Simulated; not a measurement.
Consider the following.

End structure of Cl on the 1x1 (101) surface of anatase TiO2 (cut with top plane O), one in a 2x1 cell, started at the site 'top O':

```
CELL_PARAMETERS angstrom
      7.59752     0.00000     0.00000
      1.89938     5.20899     0.00000
      0.00000     0.00000    28.50000
ATOMIC_POSITIONS crystal
  O  0.14089 0.43645 0.33526
  O  0.64089 0.43645 0.33526
  Ti 0.06428 0.74287 0.36727
  Ti 0.56428 0.74287 0.36727
  O  0.28898 0.84409 0.35911
  O  0.78898 0.84409 0.35911
  O  0.46828 0.12690 0.38395
  O  0.96828 0.12690 0.38395
  Ti 0.19890 0.20438 0.38398
  Ti 0.69890 0.20438 0.38398
  O  0.11103 0.55589 0.41952
  O  0.61103 0.55589 0.41952
  O  0.21927 0.12291 0.45736
  O  0.71927 0.12291 0.45736
  Ti 0.13536 0.45921 0.48917
  Ti 0.63489 0.45993 0.48967
  O  0.36461 0.54037 0.49131
  O  0.86512 0.54088 0.49090
  O  0.04282 0.83060 0.50895
  O  0.54188 0.83053 0.50872
  Ti 0.27263 0.90946 0.51112
  Ti 0.77269 0.91015 0.51006
  O  0.18781 0.24903 0.54251
  O  0.68786 0.24944 0.54229
  O  0.29650 0.81970 0.58215
  O  0.79309 0.81940 0.57964
  Ti 0.20563 0.17151 0.61398
  Ti 0.70841 0.16928 0.61511
  O  0.43757 0.25137 0.61578
  O  0.93887 0.24391 0.61518
  O  0.11479 0.53253 0.63737
  O  0.61973 0.52976 0.63890
  Ti 0.34500 0.62244 0.63537
  Ti 0.84158 0.63193 0.63191
  O  0.26408 0.95193 0.66539
  O  0.76588 0.93719 0.66387
  Cl 0.33365 0.63930 0.72477
```

Set-up: 37 atoms, 9.4 Å thick at the start under the adsorbate (thin: gaps and levels are the slab's own); mesh 3x4x1; 0.01 eV smearing; dipole correction on; single point; no symmetry held, on the structure that PBE left; spin-polarised, ending with about 1.0 μB a cell; orders that need a larger cell were not tried, no spin-orbit, no U, no dispersion correction. The program's check for a lower electronic state was not made. At the end it is bonded to Ti. In PBE it is, or lies within 0.03 eV of, the lowest of the starts that converged; the order may differ at this level.

A negative adsorption energy means that the adsorbate is more stable on the surface than in its reference.

Q: What is the computed change of the step from the bottom to the top vacuum level, against the clean slab (r2SCAN, at the PBE geometry and the start's symmetry)?

A: 0.34 eV

Q: Predict the highest filled level below the top vacuum level from r2SCAN, at the PBE geometry and the start's symmetry.

A: 8.13 eV

Q: What adsorption energy against ½ Cl2(g) at the same level does r2SCAN, at the PBE geometry and the start's symmetry give?

A: 0.74 eV

Q: What is the computed gap of the slab on its k-mesh (r2SCAN, at the PBE geometry and the start's symmetry)?

A: 1.40 eV
